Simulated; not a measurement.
The parent structure is AgI in the rock salt structure (space group Fm-3m, No. 225; a = 6.0312 Å; a model cell, its experimental status unchecked).

One thing is altered: cell and atoms relaxed at a pressure of 3 GPa.

Levels (PAW): PBE-D3(BJ) (420 eV, no SOC); PBE+SOC (420 eV, noncollinear with spin-orbit coupling).

The geometry is relaxed with PBE-D3(BJ).

- PBE-D3(BJ) smallest direct gap: 2.78 eV
- PBE-D3(BJ) band gap: 0.38 eV
- PBE-D3(BJ) width of the top valence band: 2.93 eV

Problem. What does PBE+SOC give at this geometry for the smallest direct gap, band gap and width of the top valence band?

Solution. The smallest direct gap shrinks by 0.364 eV to 2.41 eV; the band gap shrinks by 0.24 eV to 0.14 eV; the width of the top valence band decreases by 0.06 eV to 2.87 eV.

Single points use the geometry relaxed with PBE-D3(BJ). Differences between runs with and without spin-orbit coupling are approximate. With I present, leaving out spin-orbit coupling can change the band edges. Load acts through the strain it causes; cell and atoms are relaxed under it. Whether these cells are dynamically stable was not tested. The base started in Pnma and relaxed to Fm-3m at this level. This is not the structure that AgI has at room temperature and ambient pressure. The zero or small gap of AgI under pressure 3 GPa can change with the level of theory.
